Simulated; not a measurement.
Polymorphs of BP, PBEsol with spin-orbit coupling, rigid bands; geometry: cell and atoms relaxed with PBEsol.
- F-43m, primitive cell of 2: a = b = c = 3.1963 Å, α = β = γ = 60.00°
- P6_3mc, primitive cell of 4: a = b = 3.1793 Å, c = 5.2744 Å, α = β = 90.00°, γ = 120.00°

| Space group | volume per atom (Å³) | band gap | electron conductivity mass | hole conductivity mass | Seebeck coefficient, n-type 1e19 cm⁻³ |
|---|---|---|---|---|---|
| F-43m | 11.5 | ___ | 0.33 mₑ | 0.42 mₑ | ___ |
| P6_3mc | 11.5 | 0.81 eV | 0.34 mₑ | 0.47 mₑ | -228 μV/K |

Problem. Some entries are withheld; supply them.

Solution. 
- F-43m, band gap: 1.10 eV
- F-43m, Seebeck coefficient, n-type 1e19 cm⁻³: -336 μV/K

Masses are for dilute carriers at 300 K, harmonic means over directions unless an axis is named. Seebeck coefficients are for the stated density at 300 K, with one relaxation time for all states and whether or not that doping can be reached.

BP (P6_3mc) is not the form stable at room temperature and pressure; it is a metastable, high-pressure, high- or low-temperature or hypothetical form.
